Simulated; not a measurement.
We consider Ge3N4 (P6₃/m, No. 176; structure not from a measured cell), described by r²SCAN (PAW).

Numerical settings: plane-wave cutoff 560 eV, 6×6×12 k mesh (along the axes of the cell as run), Fermi–Dirac smearing 0.01 eV, scalar-relativistic PAW data made under PBE.

Cell (relaxed with PBEsol):

Ge3N4 has the hexagonal space group P6₃/m (No. 176), Pearson symbol hP14. Cell: a = b = 8.0568 Å, c = 3.0847 Å, α = β = 90.00°, γ = 120.00°. Ge on 6h sees 4 N at 1.835–1.850 Å (tetrahedral). N1 on 2c is coordinated by 3 Ge at 1.835 Å (trigonal planar). N2 on 6h has 3 Ge at 1.840–1.850 Å (trigonal planar). (Neighbours: up to the widest gap in distance over summed covalent radii, below 1.35, at either atom.)

Q: Give the computed band gap.

A: 
band gap: 2.60 eV (direct)

Note: cell and atoms aren't relaxed at this level (largest force component 0.05 eV/Å, pressure -1.2 GPa); this cell isn't known to be the ambient phase, and symmetry holds it in the calculation.

Spin–orbit coupling is not included.

Computing time: about 5 core-minutes (a rough figure).
